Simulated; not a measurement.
Defect migration in rock-salt TaC: Cu-vacancy pair (Cu on one host Ta site, one Ta site vacant), neutral cell. The step: one Ta atom jumps into the vacancy from a nearby Ta site (Cu-vacancy distance between ideal sites 3.17 Å throughout); the atom moves 3.05 Å along (-0.48, 0.48, 0.00) of the unit cell; the moving atom starts with neighbours 2 C at 2.20, C at 2.23, C at 2.26, 2 C at 2.28; Cu at 2.81 Å and ends with 2 C at 2.20, C at 2.23, C at 2.26, 2 C at 2.28; Cu at 2.81 Å. DFT values are from the program (plane-wave PAW, 420 eV unless said) in a cell of 64 host sites, spin-restricted, static, with no finite-size correction. Forms of the defect that were not tried may lie lower. For the PBE band: the saddle point's order was not checked.

```
Level                                                                           Forward barrier (eV)  Cost of the band or of the saddle's single point
------------------------------------------------------------------------------  --------------------  ------------------------------------------------
CHGNet universal potential (has no charge state), its own band                                  2.56                                                 -
PBE, a 3×3×3 k-point mesh shifted by half a step, band relaxed                                  3.92               about 4 core-hours (a rough figure)
PBE, a 4×4×4 k-point mesh shifted by half a step, same geometries                               3.96                      very roughly 15 core-minutes
r2SCAN at 500 eV, a 3×3×3 k-point mesh shifted by half a step, same geometries                     …                    around 13 core-minutes (rough)
```

Some entries are withheld; supply them.


- r2SCAN at 500 eV, a 3×3×3 k-point mesh shifted by half a step, same geometries, Forward barrier (eV): 3.81

The program is a quantum-chemistry and plane-wave code.
